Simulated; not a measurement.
Take La2O3 (space group P-3m1, No. 164) as the base.

```
La2O3
1.0
    3.94038     0.00000     0.00000
   -1.97019     3.41247     0.00000
    0.00000     0.00000     6.18796
La O
2 3
Direct
  0.33333   0.66667   0.24738
  0.66667   0.33333   0.75262
  0.00000   0.00000   0.00000
  0.33333   0.66667   0.64529
  0.66667   0.33333   0.35471
```

Level of theory: PBE, no spin-orbit coupling.

Carriers are added at fixed cell with a uniform background, and the atoms are relaxed. All runs are without spin polarisation, so magnetic states of the holes were not tried; the Fermi–Dirac width is that of 300 K.

One change was made to it. Results:

```csv
quantity,base,after
gap between the host's bands,3.83 eV,3.99 eV
Fermi level relative to the doped band's edge (positive inside the band; to 0.05 eV),–,+0.05 eV
gap character,"indirect, L → M","indirect, H–A (21 % along) → M"
```

Question: Which change produced these results?
(A) holes 2.0×10^21 cm⁻³
(B) holes 7.0×10^21 cm⁻³
(C) holes 3.0×10^21 cm⁻³

Answer: C, holes 3.0×10^21 cm⁻³. For comparison, the gap between the host's bands in the other runs: holes 2.0×10^21 cm⁻³ gives 3.94 eV; holes 7.0×10^21 cm⁻³ gives 4.16 eV.

Carriers are added with a uniform compensating background; total energy and stress of such cells depend on the potential's zero and are not compared; many-body gap narrowing is missing at this level. Whether these cells are dynamically stable was not tested.
